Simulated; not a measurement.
# One structure in several materials: (11-20) film, 6 layers, bare, biaxial strain -1.5 %

Computed with PBE (plane waves to 420 eV, PAW).

Model cells with vacuum, each cut from its own PBE crystal and relaxed in the symmetry of the start; in-plane lattice held, smallest surface cell. Spin was allowed only where a name says so.

Spin-orbit coupling is left out.

```tsv
material	gap (eV)
GaN (wurtzite)	(withheld)
AlN (wurtzite)	3.03
BN (wurtzite, the less common polytype)	4.07
SiC (wurtzite, 2H)	(withheld)
```

### Question
What belongs in the gaps?

### Answer

- GaN (wurtzite), gap (eV): 1.68
- SiC (wurtzite, 2H), gap (eV): 1.67
